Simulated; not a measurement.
Start from TiO$_{2}$ in the anatase structure (space group I4_1/amd, No. 141).

```yaml
crystal:
  lattice:
    - [-1.88900, 1.88900, 4.79434]
    - [1.88900, -1.88900, 4.79434]
    - [1.88900, 1.88900, -4.79434]
  atoms:
    - { symbol: Ti, position: [0.50000, 0.50000, 0.00000] }
    - { symbol: Ti, position: [0.25000, 0.75000, 0.50000] }
    - { symbol: O, position: [0.29278, 0.29278, 0.00000] }
    - { symbol: O, position: [0.04278, 0.54278, 0.50000] }
    - { symbol: O, position: [0.45722, 0.95722, 0.50000] }
    - { symbol: O, position: [0.70722, 0.70722, 0.00000] }
```

The other end (x = 1) is TiTe$_{2}$ in the anatase structure (space group I4_1/amd, No. 141; a hypothetical phase, not in the database extracts checked): 28.52 Å³/atom, gap zero; this end may not be an ambient phase.

The values are results of an electronic-structure code, r2SCAN, PAW, cutoff 500 eV, without spin-orbit coupling, earlier PAW set, not measurements.

Base values:

```
Quantity                         Result
-----------------------------  --------
Shortest interatomic distance  193.3 pm
```

It is then changed as follows: a fraction x = 0.75 of the O sites is given to Te, ordered in a cell of 12 atoms (starting symmetry C2/m) and fully relaxed.

Starting cell:

```yaml
crystal:
  lattice:
    - [0.00000, 4.85753, 0.00000]
    - [-2.42876, -2.42876, 6.16427]
    - [9.71506, 0.00000, 0.00000]
  atoms:
    - { symbol: Ti, position: [0.50000, 0.00000, 0.25000] }
    - { symbol: Ti, position: [0.50000, 0.00000, 0.75000] }
    - { symbol: Ti, position: [0.25000, 0.50000, 0.37500] }
    - { symbol: Ti, position: [0.25000, 0.50000, 0.87500] }
    - { symbol: Te, position: [0.29278, 0.58557, 0.14639] }
    - { symbol: O, position: [0.29278, 0.58557, 0.64639] }
    - { symbol: Te, position: [0.04278, 0.08557, 0.27139] }
    - { symbol: Te, position: [0.04278, 0.08557, 0.77139] }
    - { symbol: Te, position: [0.45722, 0.91443, 0.47861] }
    - { symbol: O, position: [0.45722, 0.91443, 0.97861] }
    - { symbol: Te, position: [0.70722, 0.41443, 0.35361] }
    - { symbol: Te, position: [0.70722, 0.41443, 0.85361] }
```

Question: How does this affect the shortest interatomic distance and gap character?

Answer: The shortest interatomic distance drops by 5.4 pm, from 193.3 pm to 187.9 pm; the gap character (in this cell's own zone, which can be folded) comes out as direct at D.

Each cell is one ordered arrangement of few atoms, which overstates ordering effects compared with a random alloy. With Te present, leaving out spin-orbit coupling can change the band edges. No phonon test of stability was made. The final runs are not spin-polarised. TiTe2 changed shape or symmetry markedly on relaxing and may have left the parent's structure type. TiTe2 has a high density of states at the Fermi level and may be magnetic at this level. A zero or small gap of Ti2Te3O can be the functional's error rather than a property of the material. Labels are those of the standard path for the cell's own space group.
